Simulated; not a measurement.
Consider BaF2 (space group P6_3/mmc, No. 194; a = 4.358 Å, c = 5.996 Å; a cell from a computed database, its experimental status unchecked).

Now apply this change: every lattice vector is stretched by 2.92 %; the atoms relax in the strained cell.

Levels (PAW): PBEsol (420 eV, without spin-orbit coupling); r2SCAN (500 eV, spin-orbit coupling left out).

The geometry is relaxed with PBEsol.

| Property | Value |
|---|---|
| PBEsol smallest direct gap | 5.75 eV |
| PBEsol gap character | direct at Γ |
| PBEsol band gap | 5.75 eV |

With r2SCAN at the same geometry, the smallest direct gap rises by 0.94 eV to 6.69 eV; the gap character becomes indirect, Γ → K (PBEsol: direct at Γ); the band gap rises by 0.793 eV (5.75 eV → 6.55 eV).

Single points use the geometry relaxed with PBEsol. Whether these cells are dynamically stable was not tested.
